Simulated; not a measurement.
**Dislocation cores: Li (bcc), 1/2<111> screw dipole**

Calculation: PBE (plane waves to 420 eV, PAW).

Two lines of opposite Burgers vector (2.975 Å) along the third cell vector, in a periodic array with alternating signs; 72 atoms, 1 lattice period(s) along the line, lines started 18.233 Å apart from the isotropic elastic field, cell sheared by the plastic strain and held. Neutral cell; one period admits no reconstruction along the line. Start: easy core. k-points: Γ-centred 1×2×13 mesh; occupations: Fermi-Dirac, 0.10 eV; spin polarisation not allowed. Spin-orbit coupling is left out.

This is the lowest structure found from a few starts, not a proven ground state.

```
Property                                                                                                                                            Value
---------------------------------------------------------------------------------------  ----------------------------------------------------------------
energy over the perfect cell per length of line (core and elastic energy of this array)                                                        0.038 eV/Å
distance between the nearest two lines after relaxation                                                                                            13.8 Å
pressure of the held cell                                                                                                                        0.00 GPa
place of the lines against their start                                                                                                       within 1.6 Å
number of neighbours within 3.540 Å                                                      11 for 1 atom, 12 for 38 atoms, 13 for 19 atoms, 14 for 14 atoms
mean Li-Li distance (least to greatest)                                                                                          3.125 Å (2.930 to 3.537)
```
